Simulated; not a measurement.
```yaml
crystal:
  lattice:
    - [19.90737, 0.00000, 0.00000]
    - [8.29474, 17.24029, 0.00000]
    - [0.00000, 0.00000, 5.18603]
  atoms:
    - { symbol: Sc, position: [0.01157, 0.01229, 0.99753] }
    - { symbol: Sc, position: [0.96586, 0.12176, 0.49753] }
    - { symbol: Sc, position: [0.02501, 0.17971, 0.99753] }
    - { symbol: Sc, position: [0.98320, 0.28064, 0.49753] }
    - { symbol: Sc, position: [0.17821, 0.01232, 0.99752] }
    - { symbol: Sc, position: [0.13251, 0.12179, 0.49753] }
    - { symbol: Sc, position: [0.19172, 0.17969, 0.99753] }
    - { symbol: Sc, position: [0.14993, 0.28065, 0.49753] }
    - { symbol: Sc, position: [0.03911, 0.34651, 0.99752] }
    - { symbol: Sc, position: [0.90913, 0.45840, 0.49752] }
    - { symbol: Sc, position: [0.96497, 0.52422, 0.99752] }
    - { symbol: Sc, position: [0.92316, 0.62513, 0.49752] }
    - { symbol: Sc, position: [0.34489, 0.01228, 0.99753] }
    - { symbol: Sc, position: [0.29918, 0.12175, 0.49753] }
    - { symbol: Sc, position: [0.35844, 0.17960, 0.99753] }
    - { symbol: Sc, position: [0.31665, 0.28055, 0.49754] }
    - { symbol: Sc, position: [0.20592, 0.34640, 0.99753] }
    - { symbol: Sc, position: [0.07567, 0.45840, 0.49751] }
    - { symbol: Sc, position: [0.13161, 0.52414, 0.99751] }
    - { symbol: Sc, position: [0.08982, 0.62508, 0.49751] }
    - { symbol: Sc, position: [0.98240, 0.68298, 0.99752] }
    - { symbol: Sc, position: [0.93667, 0.79246, 0.49752] }
    - { symbol: Sc, position: [0.99692, 0.84766, 0.99752] }
    - { symbol: Sc, position: [0.95138, 0.95703, 0.49753] }
    - { symbol: Sc, position: [0.51159, 0.01222, 0.99753] }
    - { symbol: Sc, position: [0.46587, 0.12169, 0.49753] }
    - { symbol: Sc, position: [0.52511, 0.17954, 0.99754] }
    - { symbol: Sc, position: [0.48331, 0.28046, 0.49755] }
    - { symbol: Sc, position: [0.37260, 0.34629, 0.99756] }
    - { symbol: Sc, position: [0.24233, 0.45829, 0.49751] }
    - { symbol: Sc, position: [0.29832, 0.52404, 0.99750] }
    - { symbol: Sc, position: [0.25654, 0.62500, 0.49750] }
    - { symbol: Sc, position: [0.14908, 0.68293, 0.99752] }
    - { symbol: Sc, position: [0.10337, 0.79240, 0.49752] }
    - { symbol: Sc, position: [0.16358, 0.84766, 0.99752] }
    - { symbol: Sc, position: [0.11805, 0.95701, 0.49752] }
    - { symbol: Sc, position: [0.67826, 0.01220, 0.99753] }
    - { symbol: Sc, position: [0.63255, 0.12167, 0.49754] }
    - { symbol: Sc, position: [0.69174, 0.17956, 0.99754] }
    - { symbol: Sc, position: [0.64992, 0.28044, 0.49755] }
    - { symbol: Sc, position: [0.53916, 0.34627, 0.99754] }
    - { symbol: Sc, position: [0.40912, 0.45817, 0.49750] }
    - { symbol: Sc, position: [0.46506, 0.52402, 0.99750] }
    - { symbol: Sc, position: [0.42325, 0.62496, 0.49751] }
    - { symbol: Sc, position: [0.31576, 0.68288, 0.99751] }
    - { symbol: Sc, position: [0.27005, 0.79235, 0.49752] }
    - { symbol: Sc, position: [0.33022, 0.84766, 0.99752] }
    - { symbol: Sc, position: [0.28469, 0.95701, 0.49752] }
    - { symbol: Sc, position: [0.84493, 0.01223, 0.99753] }
    - { symbol: Sc, position: [0.79922, 0.12170, 0.49754] }
    - { symbol: Sc, position: [0.85836, 0.17964, 0.99754] }
    - { symbol: Sc, position: [0.81652, 0.28054, 0.49754] }
    - { symbol: Sc, position: [0.70568, 0.34637, 0.99755] }
    - { symbol: Sc, position: [0.57594, 0.45815, 0.49751] }
    - { symbol: Sc, position: [0.63175, 0.52411, 0.99751] }
    - { symbol: Sc, position: [0.58991, 0.62501, 0.49752] }
    - { symbol: Sc, position: [0.48241, 0.68290, 0.99752] }
    - { symbol: Sc, position: [0.43670, 0.79236, 0.49752] }
    - { symbol: Sc, position: [0.49688, 0.84764, 0.99752] }
    - { symbol: Sc, position: [0.45135, 0.95701, 0.49753] }
    - { symbol: Sc, position: [0.87232, 0.34650, 0.99753] }
    - { symbol: Sc, position: [0.74261, 0.45827, 0.49752] }
    - { symbol: Sc, position: [0.79836, 0.52422, 0.99752] }
    - { symbol: Sc, position: [0.75653, 0.62510, 0.49752] }
    - { symbol: Sc, position: [0.64905, 0.68295, 0.99752] }
    - { symbol: Sc, position: [0.60334, 0.79243, 0.49752] }
    - { symbol: Sc, position: [0.66356, 0.84763, 0.99753] }
    - { symbol: Sc, position: [0.61801, 0.95703, 0.49753] }
    - { symbol: Sc, position: [0.81571, 0.68300, 0.99752] }
    - { symbol: Sc, position: [0.77000, 0.79247, 0.49752] }
    - { symbol: Sc, position: [0.83025, 0.84764, 0.99753] }
    - { symbol: Sc, position: [0.78470, 0.95704, 0.49753] }
```

Relaxed with PBE.

Task: Which line defects does this cell hold, and where do they run?

Result: Sc (hcp), 1/3<11-20> edge dipole along [0001]: two lines along the third cell vector, Burgers vector (3.32, 0.00, 0.00) Å and its opposite, glide plane {10-10}, near (x, y) = (14, 7) Å and (24, 7) Å.
